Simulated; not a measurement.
These are PBE (plane waves to 420 eV, PAW) values and carry that method's errors.

Host crystal: rock-salt TiN, a metal or without a clear band gap (PBE).

Plane-averaged electrostatic potential energy along the normal, in eV from the Fermi level, for N on the 1x1 (100) surface of rock-salt TiN (cut with top plane N + Ti), one in a 2x2 cell, started at the site 'bridge N-Ti (span 2.1 Å)':

(z (Å), V (eV)): (5.10, 2.86); (5.38, 2.86); (5.67, 2.86); (5.95, 2.86); (6.23, 2.85); (6.52, 2.85); (6.80, 2.84); (7.08, 2.81); (7.37, 2.76); (7.65, 2.65); (7.93, 2.41); (8.22, 1.89); (8.50, 0.74); (8.78, -2.04); (9.07, -9.00); (9.35, -16.24); (9.63, -18.34); (9.92, -14.57); (10.20, -8.56); (10.48, -4.25); (10.77, -3.17); (11.05, -7.20); (11.33, -14.50); (11.62, -19.04); (11.90, -17.35); (12.18, -11.01); (12.47, -5.15); (12.75, -2.94); (13.03, -5.18); (13.32, -10.84); (13.60, -17.12); (13.88, -18.98); (14.17, -14.62); (14.45, -7.21); (14.73, -2.90); (15.02, -3.61); (15.30, -8.34); (15.58, -14.90); (15.87, -18.66); (16.15, -16.53); (16.43, -9.91); (16.72, -4.10); (17.00, -1.47); (17.28, 0.38); (17.57, 2.18); (17.85, 3.31); (18.13, 3.68); (18.42, 3.84); (18.70, 3.90); (18.98, 3.93); (19.27, 3.94); (19.55, 3.94); (19.83, 3.94); (20.12, 3.95); (20.40, 3.95); (20.68, 3.95); (20.97, 3.95); (21.25, 3.95); (21.53, 3.95)

Model: 33-atom slab, 6.5 Å thick at the start under the adsorbate (thin: gaps and levels are the slab's own), 5x5x1 mesh, Fermi-Dirac 0.1 eV, dipole correction, 16 atoms held, the rest relaxed; held to the start's symmetry, so lower structures may exist; no spin, no spin-orbit, no U, no dispersion correction. At the end it is bonded to N + 3 Ti. In PBE it is, or lies within 0.03 eV of, the lowest of the starts that converged.

**Question.** The surface cell has an area of 36.07 Å². What dipole along the normal does the step between the two vacuum levels imply?

**Answer.** the top vacuum level lies 1.08 eV above the bottom one; p = −ε₀ A ΔV (ε₀ = 0.005526 e/(V·Å)) gives -0.22 e·Å a cell.
